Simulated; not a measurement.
Consider the following.

```yaml
crystal:
  lattice:
    - [0.00000, 2.76020, 2.57889]
    - [2.76020, 0.00000, 2.57889]
    - [2.76020, 2.76020, 0.00000]
  atoms:
    - { symbol: Si, position: [0.00000, 0.00000, 0.00000] }
    - { symbol: Si, position: [0.25000, 0.25000, 0.25000] }
```

Calculation: r2SCAN with spin-orbit coupling, rigid bands (plane waves, PAW). Condition of this run: uniaxial stress along [001] of 5.4 GPa (compression positive) (the target of the relaxation). Geometry: cell and atoms relaxed with PBEsol, then loaded as said.

Problem. Is this a good metal at this level?

Solution. No. No gap is resolved, and few carriers conduct, as in a semimetal or a zero-gap semiconductor. N(E_F) = 0.0127 states/eV a cell at 300 K and the Drude plasma energy along the best axis is 0.26 eV, far under the several eV or more of a simple or noble metal. r2SCAN underestimates silicon's gap, so the gap may close here at a lower stress than in real silicon.
